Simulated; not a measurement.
The reference is YN in the rock salt structure (space group Fm-3m, No. 225).

```yaml
crystal:
  lattice:
    - [0.00000, 2.40990, 2.40990]
    - [2.40990, 0.00000, 2.40990]
    - [2.40990, 2.40990, 0.00000]
  atoms:
    - { symbol: Y, position: [0.00000, 0.00000, 0.00000] }
    - { symbol: N, position: [0.50000, 0.50000, 0.50000] }
```

Cartesian axes are those of the cell as printed.

Method: LDA (plane waves to 420 eV, PAW, without spin-orbit coupling).

Strains are applied to the cell and any free atomic positions relax.

One change was made to it. Results:

```json
[
 {"quantity": "pressure (mean of the normal stresses, compression positive)", "base": "0.0 GPa", "after": "0.9 GPa"},
 {"quantity": "energy relative to the base (free energy F)", "base": "0 meV/atom", "after": "+0.4 meV/atom"}
]
```

Task: Name the change that was made.
A. uniaxial strain ε_zz = −0.50 %
B. uniaxial strain ε_zz = −2.50 %
C. uniaxial strain ε_zz = +1.50 %
D. uniaxial strain ε_zz = −3.00 %

Result: A, uniaxial strain ε_zz = −0.50 %. For comparison, the energy relative to the base in the other runs: uniaxial strain ε_zz = −3.00 % gives +17 meV/atom; uniaxial strain ε_zz = +1.50 % gives +3.5 meV/atom; uniaxial strain ε_zz = −2.50 % gives +11 meV/atom.

A case with no gap was solved on a k-mesh chosen for an insulator, which is coarse for it. Stability against distortions was not tested. All final runs are without spin polarisation.

The program is a code for electronic structure.
